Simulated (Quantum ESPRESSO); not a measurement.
# Variants of one calculation on Ni3Pt (Pm-3m, 4 atoms in the cell)

```
Ni3Pt
1.0
    3.62457     0.00000     0.00000
    0.00000     3.62457     0.00000
    0.00000     0.00000     3.62457
Ni Pt
3 1
Direct
  0.50000   0.00000   0.50000
  0.00000   0.50000   0.50000
  0.50000   0.50000   0.00000
  0.00000   0.00000   0.00000
```
Moments meant for the start (each program seeds them in its own way; μB, in the order of the atoms Ni Ni Ni Pt): 2.0 2.0 2.0 1.0.

Base run A: PBEsol, PSlibrary ultrasoft (PBE) pseudopotentials run with Quantum ESPRESSO 7.5, self-consistent single point.

Its settings: ecutwfc = 50 Ry; ecutrho = 500 Ry; occupations = smearing; smearing = mp; degauss = 0.0147 Ry; nspin = 2; input_dft = pbesol; potentials = {Ni: Ni.pbe-n-rrkjus_psl.1.0.0.UPF, Pt: Pt.pbe-n-rrkjus_psl.1.0.0.UPF}; K_POINTS = automatic 7 7 7 1 1 1; conv_thr = 1e-10 Ry; mixing_beta = 0.2.

The starting cell comes from a database of computed structures (which also holds hypothetical and non-ambient phases and stackings), without a prior relaxation at this level. The magnetic order is the one reached from the typed start; others were not searched systematically. In the base run, with a pressure of about -5 GPa the cell is away from its equilibrium volume at this level.

ΔF is the free energy per atom less that of run A. 

Runs:
- B: ecutwfc: 50 Ry → 57 Ry; ecutrho: 500 Ry → 570 Ry
- C: ecutrho: 500 Ry → 200 Ry
- D: lattice scaled by 0.97; ecutwfc: 50 Ry → 30 Ry; ecutrho: 500 Ry → 300 Ry
- E: non-collinear run, moments along x (2 2 2 0 μB); nspin: 2 → default; noncolin: default → true; angle1(1): default → 90; angle2(1): default → 0
- F: degauss: 0.0147 Ry → 0.02205 Ry
- G: smearing: mp → cold; degauss: 0.0147 Ry → 0.02205 Ry
- H: K_POINTS: automatic 7 7 7 1 1 1 → automatic 6 6 6 1 1 1
- I: conv_thr: 1e-10 Ry → 7.3e-08 Ry
- J: mixing_beta: 0.2 → 0.05
- K: occupations: smearing → tetrahedra_opt; smearing: mp → default; degauss: 0.0147 Ry → default

```
run  ΔF (meV/atom)  pressure (GPa)  size of the net moment (μB/atom)  k-points
---  -------------  --------------  --------------------------------  --------
A             0.00           -4.77                              0.54        20
B             -7.3           -3.87                              0.54        20
C            -0.12           -4.75                              0.54        20
D            157.0           11.26                              0.43        20
E             0.00           -4.77                              0.54        40
F            -1.41           -4.57                              0.56        20
G             0.21           -4.41                              0.60        20
H             -2.1           -4.36                              0.57        10
I             0.00           -4.89                              0.54        20
J             0.00           -4.76                              0.54        20
K             10.8           -4.59                              0.54        20
```

Run H against A: The free energy drops by 2.1 meV/atom, the pressure goes from -4.77 to -4.36 GPa and the size of the net moment goes from 0.54 to 0.57 μB/atom.

Run I against A: The free energy hardly moves (within 1 meV/atom), the pressure goes from -4.77 to -4.89 GPa and the size of the net moment stays at 0.54 μB/atom.
